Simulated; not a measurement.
Consider Li$_{2}$Se in the anti-fluorite structure (space group Fm-3m, No. 225).

```xyz
3
Lattice="0.0000 3.0031 3.0031 3.0031 0.0000 3.0031 3.0031 3.0031 0.0000" Properties=species:S:1:pos:R:3 pbc="T T T"
Li     1.5016     1.5016     1.5016
Li     4.5047     4.5047     4.5047
Se     0.0000     0.0000     0.0000
```

Cartesian axes are those of the cell as printed.

Computed with DFT with PBE, PAW potentials and a 420 eV plane-wave cutoff, spin-orbit coupling left out.

The change: every lattice vector is shortened by 1.50 %, atoms relaxed at fixed cell.

**Question.** Predict the stress tensor and what it implies for the stiffness.

**Answer.** Stress of the strained cell less that of the base (GPa, compression positive):
```
   1.67    0.00    0.00
   0.00    1.67    0.00
   0.00    0.00    1.67
```

Then B = −ΔP/(ΔV/V₀) with ΔV/V₀ = -0.0443 gives secant stiffness values (nonlinear terms included at this strain): B ≈ 38 GPa.

As a check, the harmonic strain energy −½ V₀ Δσ:ε is 4.2 meV/atom; the computed energy rise is 4.0 meV/atom.

Whether these cells are dynamically stable was not tested.
